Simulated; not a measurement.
## Cu on the 1x1 (10-10) surface of wurtzite AlN (cut with top plane Al + N), one in a 1x1 cell, started at the site 'bridge Al-Al-Al-N (span 3.1 Å)'

Host crystal: wurtzite AlN, with a band gap (PBE, scalar-relativistic without spin-orbit coupling).

All values below come from PBE (plane waves to 420 eV, PAW).

Set-up: 17 atoms, 8.9 Å thick at the start under the adsorbate (thin: gaps and levels are the slab's own); mesh 6x4x1; 0.01 eV smearing; dipole correction on; 8 atoms held, the rest relaxed; held to the start's symmetry, so lower structures may exist; spin-polarised, no spin-orbit, no U, no dispersion correction. The starting moment vanished. With an odd number of electrons and no moment, the covered slab is a metal in this state, and the mesh is coarse for its partly filled band, so the energies are approximate. At the end it is bonded to 3 Al + 2 N. In PBE this state lies 0.14 eV over the lowest of the starts that converged ('top Al').

```yaml
adsorption energy against an atom of fcc Cu: 1.64 eV
change_of_the_step_from_the_bottom_to_the_top_vacuum_level_against_the_clean_slab: 0.51 eV
energy_released_by_relaxation: 0.30 eV
height of the binding atom over the mean of the host atoms within 0.3 Å of the top one: 1.549 Å
magnetic_moment_of_the_cell: 0.00 μB
nearest_host_atoms_of_the_binding_atom: N at 2.28 Å, Al at 2.55 Å, Al at 2.69 Å
largest_move_of_a_host_atom: 0.25 Å
cost: very roughly 4 core-minutes
```

A negative adsorption energy means that the adsorbate is more stable on the surface than in its reference.
